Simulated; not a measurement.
Structures of equal composition on the (100) surface of rock-salt TaC: Ru on all Ta sites of the second plane; Ru on all Ta sites of the top plane. The slabs share one bottom face, and each structure is named by its start. These are constructed structures in small cells; real faces may alloy, dewet or reconstruct in larger ones, and not all known structures of the face are among them. Slabs of about 11 Å with all that they carry, Fermi-Dirac smearing of 0.1 eV. Bottom of the slabs: a bare face, its two planes held. Relaxed from the named starts with such symmetry as they have, on meshes of like density; energies extrapolated to zero smearing; no spin-orbit coupling, no U. Spin-polarised runs, if any, are marked in brackets, and their order is one that fits the cell; the others ran without spin.

Host crystal: rock-salt TaC, a metal or without a clear band gap (PBE).

Method: r2SCAN, at the PBE geometry (plane waves to 500 eV, PAW).

Put the candidates in order of energy per 1x1 cell, lowest first, for r2SCAN, at the PBE geometry.

Ru on all Ta sites of the second plane (0.000 eV), Ru on all Ta sites of the top plane (1.029 eV)
